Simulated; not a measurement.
**What tensor shear ε_xz = +1.60 % does to NiSi2**

The reference is NiSi2 (space group Fm-3m, No. 225; a = 5.445 Å; not spin-polarised; relaxed with 0.1 eV smearing). Axes: x, y, z lie along the cube axes.

Now apply this change: tensor shear ε_xz = +1.60 % (engineering shear γ = 0.0320); the atoms relax in the strained cell.

Level of theory: DFT with PBE, PAW potentials and a 420 eV plane-wave cutoff, spin-orbit coupling left out, earlier PAW set. k-mesh 18×18×18 (Γ-centred); smearing 0.1 eV (Fermi–Dirac).

The volume per atom stays essentially unchanged (13.46 Å³ against 13.45 Å³) and the shortest interatomic distance drops by 0.012 Å (2.358 Å → 2.346 Å). The energy goes up by 3.2 meV/atom and the band gap remains zero. The largest internal atomic displacement comes out as 0.022 Å and the stress (xx, yy, zz, yz, xz, xy; compression positive) comes out as (0.2, 0.0, 0.2, 0.0, -2.3, 0.0) GPa.

Stability against distortions was not tested. Seeded moments were not kept for the base. All final runs are without spin polarisation.
